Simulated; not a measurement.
Response to strain in MgTe

Take MgTe in the wurtzite structure (space group P6_3mc, No. 186) as the base.

```yaml
crystal:
  lattice:
    - [4.50890, 0.00000, 0.00000]
    - [-2.25445, 3.90482, 0.00000]
    - [0.00000, 0.00000, 7.33770]
  atoms:
    - { symbol: Mg, position: [0.33333, 0.66667, 0.99977] }
    - { symbol: Mg, position: [0.66667, 0.33333, 0.49977] }
    - { symbol: Te, position: [0.33333, 0.66667, 0.37623] }
    - { symbol: Te, position: [0.66667, 0.33333, 0.87623] }
```

Cartesian axes are those of the cell as printed.

Strains are applied to the cell and any free atomic positions relax.

The values are results of an electronic-structure code, LDA, PAW, cutoff 420 eV, scalar-relativistic without spin-orbit coupling, not measurements.

Candidates:
(a) uniaxial strain ε_zz = +2.40 %
(b) uniaxial strain ε_zz = +1.80 %
(c) uniaxial strain ε_zz = +3.00 %
(d) uniaxial strain ε_zz = +0.60 %
(e) uniaxial strain ε_zz = +1.20 %

Notes on the quantities. energy relative to the base: free energy F.

Order them by energy relative to the base, highest first.

(c) uniaxial strain ε_zz = +3.00 % (+5.4 meV/atom), (a) uniaxial strain ε_zz = +2.40 % (+3.4 meV/atom), (b) uniaxial strain ε_zz = +1.80 % (+1.9 meV/atom), (e) uniaxial strain ε_zz = +1.20 % (+0.9 meV/atom), (d) uniaxial strain ε_zz = +0.60 % (+0.2 meV/atom)

Whether these cells are dynamically stable was not tested.
